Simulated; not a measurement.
A periodic model of liquid or glassy (it is in mid-quench) indium oxide (In₂₄O₃₅): The frame is taken from the quench, at a set temperature of 1740 K (mean kinetic temperature of the ramp that ends there 1976 K), run with the CHGNet potential and a short-range wall. O atoms were pushed apart under 1.9 Å during the dynamics, to hinder bonds among them. The volume is set by the preparation, not predicted. It is a model cell: composition and starting density were chosen by hand, and all elements were melted together. Formal charges leave 2 electrons over. The stretch lasted under a few ps.

```
In24O35
1.0
    9.59638     0.00000     0.00000
    0.00000     9.59638     0.00000
    0.00000     0.00000     9.59638
In O
24 35
Direct
  0.14263   0.81822   0.84633
  0.89392   0.58478   0.14239
  0.07432   0.29848   0.35235
  0.54334   0.71411   0.98431
  0.19644   0.93264   0.45297
  0.14610   0.26141   0.97419
  0.75573   0.76496   0.66329
  0.43243   0.37353   0.24044
  0.20638   0.64443   0.18130
  0.33565   0.00778   0.11990
  0.41222   0.21358   0.59360
  0.11670   0.27026   0.63186
  0.53125   0.36229   0.87830
  0.95367   0.52795   0.81758
  0.73641   0.38525   0.54845
  0.91429   0.07721   0.71535
  0.71624   0.16669   0.11635
  0.53118   0.96720   0.41548
  0.53358   0.00856   0.81872
  0.87827   0.00297   0.35200
  0.84329   0.88990   0.98788
  0.04402   0.63973   0.50327
  0.40751   0.61033   0.64257
  0.65749   0.63245   0.36868
  0.91951   0.16742   0.23439
  0.72560   0.41507   0.33646
  0.13637   0.96592   0.68086
  0.80117   0.07877   0.92793
  0.98158   0.25393   0.79531
  0.47331   0.20830   0.37257
  0.21132   0.15810   0.46235
  0.03856   0.84103   0.38461
  0.12148   0.66333   0.99180
  0.09012   0.49337   0.65917
  0.69583   0.66594   0.15743
  0.68146   0.98040   0.24575
  0.50080   0.44213   0.55544
  0.22460   0.38929   0.14391
  0.57362   0.34296   0.09445
  0.91727   0.24236   0.53775
  0.65441   0.82430   0.83776
  0.44008   0.55637   0.85624
  0.94747   0.78910   0.79678
  0.94943   0.40478   0.00978
  0.84361   0.67010   0.50593
  0.04415   0.53815   0.31077
  0.43994   0.00311   0.60324
  0.29940   0.30783   0.78056
  0.50184   0.07456   0.01059
  0.41814   0.63503   0.21945
  0.95824   0.82482   0.14270
  0.55830   0.76204   0.50865
  0.33719   0.91245   0.30992
  0.78801   0.97309   0.58080
  0.23559   0.72178   0.59876
  0.14029   0.04899   0.02034
  0.71504   0.48595   0.74484
  0.59302   0.21669   0.73679
  0.37743   0.83994   0.93278
```

Level of theory: PBE, scalar-relativistic without spin-orbit coupling (plane waves to 420 eV, PAW). Sampling: the zone centre alone; Fermi-Dirac width 0.1 eV; no spin polarisation.

What static pressure (without the ions' kinetic part) does the frame have on this sampling and cutoff?

1.50 GPa

List the forces that the calculation returns.


| atom | Fx | Fy | Fz |
|---|---|---|---|
| In1 | 4.56 | 1.55 | -0.07 |
| In2 | 0.92 | -0.46 | -0.26 |
| In3 | -1.60 | 0.41 | -3.22 |
| In4 | -1.70 | -2.35 | 1.87 |
| In5 | 1.71 | 1.48 | 5.50 |
| In6 | -1.00 | 0.53 | -0.68 |
| In7 | -0.61 | 0.68 | -0.09 |
| In8 | -0.71 | 1.24 | 1.13 |
| In9 | 1.09 | -0.67 | 0.01 |
| In10 | -0.99 | -0.87 | -1.60 |
| In11 | 0.82 | 2.23 | -0.48 |
| In12 | 1.34 | 1.18 | 2.35 |
| In13 | -0.11 | 0.73 | -0.41 |
| In14 | -1.20 | -1.34 | 1.54 |
| In15 | -0.61 | -0.57 | 1.01 |
| In16 | -0.54 | -1.64 | 0.06 |
| In17 | -0.60 | 0.87 | 0.20 |
| In18 | 0.75 | 0.18 | -1.15 |
| In19 | -0.49 | -0.09 | -1.86 |
| In20 | -0.11 | -2.61 | 1.12 |
| In21 | 0.39 | -1.61 | 0.33 |
| In22 | 2.61 | 0.88 | 0.17 |
| In23 | 0.16 | 0.05 | 0.18 |
| In24 | -0.86 | -0.94 | -0.94 |
| O25 | 0.63 | 1.49 | -0.44 |
| O26 | -0.09 | 1.41 | 0.29 |
| O27 | -1.15 | 1.56 | 0.08 |
| O28 | -0.82 | 1.02 | -0.58 |
| O29 | 1.53 | 0.95 | 1.82 |
| O30 | 0.26 | -0.83 | 0.19 |
| O31 | -0.70 | 1.23 | -0.04 |
| O32 | -2.91 | -1.18 | -0.63 |
| O33 | -0.51 | -0.84 | -0.88 |
| O34 | -0.14 | -0.35 | -0.67 |
| O35 | -0.29 | 0.43 | -1.38 |
| O36 | -0.01 | 0.27 | 0.76 |
| O37 | -0.22 | -0.64 | -0.86 |
| O38 | 0.49 | -1.03 | 1.04 |
| O39 | 1.73 | -0.49 | -1.97 |
| O40 | -0.22 | 0.23 | -1.64 |
| O41 | 0.65 | 0.46 | 0.70 |
| O42 | 0.63 | 0.80 | 0.50 |
| O43 | -3.54 | -1.33 | -0.25 |
| O44 | -0.44 | 1.68 | 0.14 |
| O45 | -2.11 | -1.29 | -1.10 |
| O46 | 0.43 | -0.80 | -0.24 |
| O47 | -0.14 | -0.48 | 1.22 |
| O48 | -0.40 | -0.98 | -0.17 |
| O49 | 0.92 | 1.59 | 1.62 |
| O50 | 0.03 | -1.28 | -0.04 |
| O51 | -0.70 | -1.10 | 0.51 |
| O52 | 0.47 | -0.60 | 0.58 |
| O53 | 2.06 | -0.16 | -1.83 |
| O54 | -0.34 | -0.26 | -1.04 |
| O55 | -0.46 | 0.49 | -0.60 |
| O56 | 1.13 | 0.14 | 0.27 |
| O57 | 2.02 | 0.99 | 0.25 |
| O58 | 0.04 | -1.01 | -0.40 |
| O59 | -1.05 | 1.04 | 0.08 |
(forces in eV/Å)
